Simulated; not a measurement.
The program is run on ZnGeP₂ (I-42d, 8 atoms in the cell), and the run fails. The aim is a self-consistent single point with DFT, PBE, plane waves, default PAW files.

This input was run:

Input:
```yaml
crystal:
  lattice:
    - [-2.730000, 2.730000, 5.380000]
    - [2.730000, -2.730000, 5.380000]
    - [2.730000, 2.730000, -5.380000]
  atoms:
    - { symbol: Ge, position: [0.500000, 0.500000, 0.000000] }
    - { symbol: Ge, position: [0.250000, 0.750000, 0.500000] }
    - { symbol: Zn, position: [0.000000, 0.000000, 0.000000] }
    - { symbol: Zn, position: [0.750000, 0.250000, 0.500000] }
    - { symbol: P, position: [0.375000, 0.389000, 0.514000] }
    - { symbol: P, position: [0.611000, 0.125000, 0.986000] }
    - { symbol: P, position: [0.875000, 0.861000, 0.486000] }
    - { symbol: P, position: [0.139000, 0.625000, 0.014000] }
basis:
  ecutwfc: 65.0
kpoints:
  mp_grid: { grid: [8, 8, 8], shift: [0.5, 0.5, 0.5] }
hamiltonian:
  xc: pbe
  pseudopotentials: { kind: paw }
scf:
  occupations: { method: fermi_dirac, width: 0.1 }
output:
  forces: true
  eigenvalues: true
  stress: true
```

The program printed (abridged):

```
SCF iter   1: F=—  HF=-17328.655276 eV  |F-HF|=—  |Δ(HF+E_count)|=         —  Δρ=1.70e0  dr2=3.13e3  ethr=1.77e-3  ⟨swp⟩=7.9  Hψ=11442  notcnv=0
all-band conjugate gradients solve this SCF's bands
preconditioner: auto → LDOS
SCF iter   2: F=—  HF=-15880.607331 eV  |F-HF|=—  |Δ(HF+E_count)|=    1.45e3  Δρ=4.14e-1  dr2=2.99e2  ethr=1.77e-3  ⟨swp⟩=13.1  Hψ=21277  notcnv=0  defer=6
   [... lines left out ...]
SCF iter  10: F=—  HF=-15713.392775 eV  |F-HF|=—  |Δ(HF+E_count)|=   1.30e-7  Δρ=3.23e-5  dr2=1.77e-6  ethr=6.73e-9  ⟨swp⟩=1.1  Hψ=2465  notcnv=0  defer=9
SCF iter  11: F=—  HF=-15713.392775 eV  |F-HF|=—  |Δ(HF+E_count)|=   1.66e-7  Δρ=1.41e-5  dr2=3.31e-7  ethr=2.46e-9  ⟨swp⟩=1.4  Hψ=2615  notcnv=0  defer=9
SCF iter  12: F=-15713.392775 eV  HF=-15713.392775 eV  |F-HF|=4.06e-9  |Δ(HF+E_count)|=   3.67e-8  Δρ=3.11e-6  dr2=1.48e-8  ethr=1.39e-10  ⟨swp⟩=10.5  Hψ=11006  notcnv=0
Error: refused after 12 iterations: one_centre_occupation = 4.43e0 (threshold 2.00e0); read on the Zn atom at site 3 (counted from 0), in its partial waves of l = 0. The loop had accepted its state. The figure is how many electrons the atom's PAW partial-wave expansion lays in one spin orbital inside its sphere. Of a state that the partial waves describe, at an atom whose sphere does not reach far into another's, it is at most what a level can hold: about one, and more with the corrected tetrahedra; the threshold leaves room over one. Most likely the run has filled a ghost state, a level that the dataset's projectors bind and the atom lacks (a dataset that is sound under one [...]
```

What caused this, and what should be changed?

The fault is a basis or grid far too coarse for these potentials. The error of an incomplete plane-wave basis or grid does not cancel at such settings. To fix it, restore the cutoff that the potentials need and check convergence. The run ended without a result after 12 iterations.

The sound input it was made from differs as follows (other fixes are possible):
```diff
-  ecutwfc: 65.0
+  ecutwfc: 420.0
```

With that input, the run converged in 7 iterations: free energy E − TS (on the zero of these files) -18252.4904 eV; gap on the k-point mesh 1.42 eV; pressure 2.30 GPa; largest force (vector length) 0.709 eV/Å (DFT, PBE, plane waves, default PAW files).

On the sound input: the starting cell comes from a database of published, mostly measured structures (it also holds non-ambient and calculated ones), without a prior relaxation at this level. The program's pressure includes its estimate of the finite-basis (Pulay) stress. The shifted mesh does not hold Γ, so a gap read on it misses any band edge there.
